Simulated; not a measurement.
Substrate model: wurtzite AlN(10-10), 3x2 cell, 3 double layers, lowest double layer fixed; cell 9.3 x 10.0 Å; about 6 Å thick over the host's atoms, 24 atoms held. Method: PBE-D3(BJ) (plane waves to 420 eV, PAW). k mesh 1 x 1 x 1. The slab states were run without spin polarisation. A thicker slab, a larger cell or a denser mesh can move such energies by a tenth of an eV or more. Electronic energies at 0 K: ends relaxed, saddle points by climbing-image NEB or a search from the band's top, no zero-point energy. The saddle order is not shown. The ends were relaxed from one prepared geometry each.

Step: C2H4 binds by two atoms to two surface sites (to an N site 3.2 Å from the first). Bonds to break: none. Bonds to form or keep: N(24)-C(b1), Al(37)-C(b0).

Relaxed start, atoms near the reaction:

| atom | x (Å) | y (Å) | z (Å) |
|---|---|---|---|
| N(0) | 0.009 | 1.865 | 7.231 |
| Al(1) | 0.006 | 0.109 | 6.981 |
| Al(2) | 1.562 | 2.443 | 6.442 |
| N(3) | 1.575 | 4.342 | 6.378 |
| Al(4) | 1.557 | -0.021 | 4.497 |
| N(5) | 1.558 | 1.875 | 4.560 |
| N(12) | 0.008 | 6.836 | 7.228 |
| Al(13) | 0.009 | 5.081 | 6.976 |
| Al(14) | 1.559 | 7.412 | 6.434 |
| N(15) | 1.551 | -0.644 | 6.349 |
| Al(16) | 1.572 | 4.954 | 4.523 |
| N(17) | 1.556 | 6.850 | 4.556 |
| N(24) | 3.114 | 1.836 | 7.201 |
| Al(25) | 3.114 | 0.082 | 6.967 |
| Al(26) | 4.667 | 2.444 | 6.442 |
| N(27) | 4.654 | 4.342 | 6.377 |
| Al(28) | 4.671 | -0.021 | 4.497 |
| N(29) | 4.670 | 1.874 | 4.560 |
| Al(30) | 3.114 | 2.470 | 3.723 |
| N(31) | 3.114 | 4.361 | 3.664 |
| N(36) | 3.114 | 6.858 | 7.191 |
| Al(37) | 3.115 | 5.066 | 7.131 |
| Al(38) | 4.669 | 7.412 | 6.434 |
| N(39) | 4.678 | -0.644 | 6.349 |
| Al(40) | 4.657 | 4.955 | 4.522 |
| N(41) | 4.672 | 6.851 | 4.556 |
| Al(42) | 3.114 | 7.443 | 3.725 |
| N(48) | 6.219 | 1.866 | 7.231 |
| Al(49) | 6.222 | 0.110 | 6.981 |
| N(60) | 6.220 | 6.835 | 7.229 |
| Al(61) | 6.219 | 5.080 | 6.975 |
| C(b0) | 3.122 | 5.181 | 9.593 |
| C(b1) | 3.125 | 3.836 | 9.469 |
| H(b2) | 2.198 | 5.756 | 9.675 |
| H(b3) | 4.043 | 5.761 | 9.671 |
| H(b4) | 2.206 | 3.253 | 9.416 |
| H(b5) | 4.047 | 3.257 | 9.412 |

Q: What does the calculation give for this step?

A: Barrier 0.10 eV forward and 0.82 eV back, reaction energy -0.72 eV.

Q: How long are the bonds that change, at the top of the path?

A: 
```json
[
 {"pair": "N(24)-C(b1)", "start (Å)": "3.02", "top (Å)": "2.35", "end (Å)": "1.54"},
 {"pair": "Al(37)-C(b0)", "start (Å)": "2.46", "top (Å)": "2.17", "end (Å)": "2.01"}
]
```
